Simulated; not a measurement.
Base system: ZnS in the zinc blende structure (space group F-43m, No. 216; a = 5.357 Å). Axes: x, y, z lie along the cube axes.

The values are results of PBEsol (plane waves to 420 eV, PAW, no spin-orbit coupling), not measurements.

It is then changed as follows: an isotropic linear strain of +0.50 %, atoms relaxed at fixed cell.

**Question.** Predict the stress tensor and what it implies for the stiffness.

**Answer.** Stress of the strained cell less that of the base (GPa, compression positive):
```
  -1.14    0.00    0.00
   0.00   -1.14    0.00
   0.00    0.00   -1.14
```

Then B = −ΔP/(ΔV/V₀) with ΔV/V₀ = 0.0151 gives secant stiffness values (nonlinear terms included at this strain): B ≈ 76 GPa.

No phonon test of stability was made.

The program is a quantum-chemistry and plane-wave code.
